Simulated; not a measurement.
```yaml
crystal:
  lattice:
    - [-6.35419, 6.34819, 6.35419]
    - [6.35268, -6.34917, 6.35366]
    - [6.35516, 6.35014, -6.35516]
  atoms:
    - { symbol: In, position: [0.00354, 0.24056, 0.73956] }
    - { symbol: In, position: [0.00901, 0.49987, 0.50210] }
    - { symbol: In, position: [0.99185, 0.74171, 0.24083] }
    - { symbol: In, position: [0.25339, 0.00000, 0.75925] }
    - { symbol: In, position: [0.00822, 0.00000, 0.99980] }
    - { symbol: In, position: [0.25014, 0.25829, 0.49911] }
    - { symbol: In, position: [0.23621, 0.48558, 0.24571] }
    - { symbol: In, position: [0.48974, 0.74194, 0.75352] }
    - { symbol: In, position: [0.24765, 0.75689, 0.99890] }
    - { symbol: In, position: [0.49716, 0.00000, 0.48641] }
    - { symbol: In, position: [0.49076, 0.24311, 0.24202] }
    - { symbol: In, position: [0.75063, 0.51442, 0.76012] }
    - { symbol: In, position: [0.50913, 0.50013, 0.00222] }
    - { symbol: In, position: [0.76298, 0.75944, 0.49900] }
    - { symbol: In, position: [0.75115, 0.00000, 0.25907] }
    - { symbol: In, position: [0.74780, 0.25806, 0.01158] }
    - { symbol: Sb, position: [0.25148, 0.50052, 0.99929] }
    - { symbol: As, position: [0.24760, 0.74972, 0.75186] }
    - { symbol: Sb, position: [0.24600, 0.00000, 0.49911] }
    - { symbol: As, position: [0.49789, 0.25028, 0.00214] }
    - { symbol: As, position: [0.24794, 0.24602, 0.24827] }
    - { symbol: As, position: [0.49781, 0.49979, 0.75220] }
    - { symbol: Sb, position: [0.49869, 0.74643, 0.49842] }
    - { symbol: Sb, position: [0.75168, 0.00000, 0.00334] }
    - { symbol: As, position: [0.49830, 0.00000, 0.24317] }
    - { symbol: Sb, position: [0.75226, 0.25357, 0.75199] }
    - { symbol: Sb, position: [0.75096, 0.49948, 0.49877] }
    - { symbol: As, position: [0.00192, 0.75398, 0.00226] }
    - { symbol: As, position: [0.75204, 0.75015, 0.24789] }
    - { symbol: As, position: [0.00617, 0.00000, 0.75193] }
    - { symbol: As, position: [0.00189, 0.24985, 0.49774] }
    - { symbol: As, position: [0.99802, 0.50021, 0.25241] }
```

The mixing enthalpy is taken against the end members in the zinc blende type, relaxed in the same cell and mesh.

All values below come from PBE (plane waves to 420 eV, PAW). Scalar-relativistic, without spin–orbit coupling; with elements this heavy it can move edges by tenths of an eV. Its k-point mesh 3×3×3, Fermi–Dirac width 0.01 eV.

Question: Give the composition and order of this alloy cell, and its volume, bond lengths, mixing enthalpy and gap.

Answer: A 32-atom cell of In(As,Sb) started in the zinc blende structure, site fractions As 0.625, Sb 0.375, short-range order -0.20 in the first shell of the mixed sites (0 is random, a negative value favours unlike neighbours), space group Cm at the end.
The volume per atom comes out as 32.04 Å³, the As–In bonds is 2.703 Å on average, from 2.681 to 2.729 (40) and the In–Sb bonds is 2.835 Å on average, from 2.813 to 2.861 (24). The mixing enthalpy per site of the mixed sublattice comes out as 35 meV, the departure of the mean lattice parameter from Vegard's line is under 0.15 %, inside the noise of the relaxations and the PBE gap over the mesh and listed points off it is closed or nearly so.
